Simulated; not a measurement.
Sn vacancy in beta tin (start: the Sn site; 32-site cell, 5×5×3 Γ-centred sampling), host crystal and elements as references (Δμ(Sn) = 0.00 eV; only phases computed here count, gases as isolated molecules at 0 K). The numbers are results of PBE, PAW (plane waves to 420 eV), not measurements. In charge state 0 (not spin-polarised) the formation energy is 0.69 eV. The crystal has 3.52 × 10^22 Sn sites per cm³.

Task: Estimate the formal equilibrium concentration at 1100 K in the dilute limit, leaving out vibrational entropy and degeneracy. Tin is liquid at this temperature, so the value is an extrapolation for a crystal held solid, not a concentration that real beta tin can reach.

Result: kT = 0.0948 eV; c = N exp(−E_f / kT) = 3.52 × 10^22 × exp(−7.3) ≈ 2 × 10^19 cm^-3. An error of 0.2 eV in E_f moves this by a factor of 8.
